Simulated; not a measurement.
Consider Mg$_{2}$Ge in the anti-fluorite structure (space group Fm-3m, No. 225; a = 6.421 Å). Axes: x, y, z lie along the cube axes.

Level of theory: PBE/PAW, spin-orbit coupling left out.

Strains are applied to the cell and any free atomic positions relax.

One change was made to it. Results:

```json
[
 {"quantity": "smallest direct gap", "base": "0.95 eV", "after": "0.71 eV"},
 {"quantity": "valley order (the lowest conduction-band minima on the path, energy above the VBM, named in the base's zone)", "base": "X along ⟨100⟩ 0.17 eV; L along ⟨111⟩ 0.94 eV; Γ 0.95 eV", "after": "X along ⟨100⟩ 0.20 eV; Γ 0.71 eV; L along ⟨111⟩ 0.76 eV"}
]
```

Question: Which change produced these results?
(A) uniaxial strain ε_xx = +2.00 %
(B) uniaxial strain ε_zz = +0.77 %
(C) isotropic strain +1.44 %

Answer: C, isotropic strain +1.44 %. For comparison, the valley order in the other runs: uniaxial strain ε_xx = +2.00 % gives X along [010] 0.13 eV; X along [100] 0.21 eV; Γ 0.80 eV; L along [111] 0.81 eV; uniaxial strain ε_zz = +0.77 % gives X along [100] 0.15 eV; X along [001] 0.18 eV; Γ 0.89 eV; L along [1-11] 0.89 eV.

Stability against distortions was not tested. A zero or small gap of Mg2Ge can be the functional's error rather than a property of the material.
